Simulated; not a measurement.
# Predicting a run: zincblende ZnS (F-43m), biaxial stress in the (001) plane (tension)

Cell and atoms relaxed with PBEsol to each stress σ (compression positive); gaps by PBE with spin-orbit coupling, rigid bands (plane waves, PAW). Unloaded cell: a = b = c = 3.788 Å, α = β = γ = 60.00°.

```
σ (GPa)  strain along [100] (%)  gap (eV)
-------  ----------------------  --------
0                             0     2.206
-2.00                      2.28     2.033
-3.00                      3.57     1.938
-4.00                      4.95     1.844
```

Fit E_g = 2.206 eV + aσ + bσ² and ε = cσ + dσ² to the loaded rows by least squares.

a = 0.0835 eV/GPa, b = -0.00179 eV/GPa²; c = -1.04 %/GPa, d = 0.0484 %/GPa².

One run was withheld, at σ = -1.00 GPa. Predict its gap and its strain along [100], then set them beside the run.

E_g = 2.206 + (0.0835)(-1.00) + (-0.00179)(-1.00)² = 2.121 eV and ε = (-1.04)(-1.00) + (0.0484)(-1.00)² = 1.09 %. The run gave 2.125 eV and 1.10 %, misses of 0.004 eV and 0.01 percentage points.

Gaps are resolved to about 0.01 eV; third decimals are kept for the arithmetic. Every relaxation keeps the zincblende phase (space group I-4m2 under this load), so a transition, a distortion that breaks the symmetry or fracture can't show.
